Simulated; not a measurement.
Start from Pt in the fcc (Cu type) structure (space group Fm-3m, No. 225; a = 3.970 Å).

(Cell as relaxed with PBE.)

Levels (PAW): PBE (420 eV, no spin-orbit coupling); r2SCAN (500 eV, no spin-orbit coupling).

Each level relaxes its own structure.

```
base                      PBE    r2SCAN
-------------------  --------  --------
volume per atom      15.65 Å³  15.29 Å³
lattice parameter a  397.0 pm  394.0 pm
band gap                 zero      zero
```

It is then changed as follows: Ir replaces 50.0 % of the Pt, ordered in a cell of 4 atoms (starting symmetry Pmmn) and fully relaxed.

| quantity | PBE | r2SCAN |
|---|---|---|
| volume per atom | 15.06 Å³ | 14.74 Å³ |
| band gap | zero | zero |

PBE's volume per atom lies 0.32 Å³ above r2SCAN's (2.2 %); the two agree on the band gap. Neither level is exact; r2SCAN is the comparison here, not a measurement.

These are small ordered cells, not random alloys; other orderings at the same x differ. Whether these cells are dynamically stable was not tested. The final runs are not spin-polarised.
